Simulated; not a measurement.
MnIr (space group P4/mmm, No. 123; ferromagnetic)

```
MnIr
1.0
    2.62271     0.00000     0.00000
    0.00000     2.62271     0.00000
    0.00000     0.00000     3.61409
Mn Ir
1 1
Direct
  0.50000   0.50000   0.50000
  0.00000   0.00000   0.00000
```

Calculations: Kohn–Sham DFT with the PBEsol functional, run with PAW and 420 eV plane waves, no spin-orbit coupling. Settings: 18×18×13 k-points, 0.05 eV Fermi–Dirac smearing.

| Quantity | Result |
|---|---|
| Volume per atom | 12.43 Å³ |
| Density | 16.51 g/cm³ |
| Band gap | zero |
| Magnetic state | ferromagnetic |
| Total energy | -7834.049 eV/atom (σ→0; compares only within this code and set-up) |

The magnetic state is the one reached from ferromagnetic starting moments. Real MnIr is antiferromagnetic, with opposite moments on neighbouring Mn atoms within a layer, which this two-atom cell can't hold. The cell, volume and density above belong to the ferromagnetic state. Whether these cells are dynamically stable was not tested.
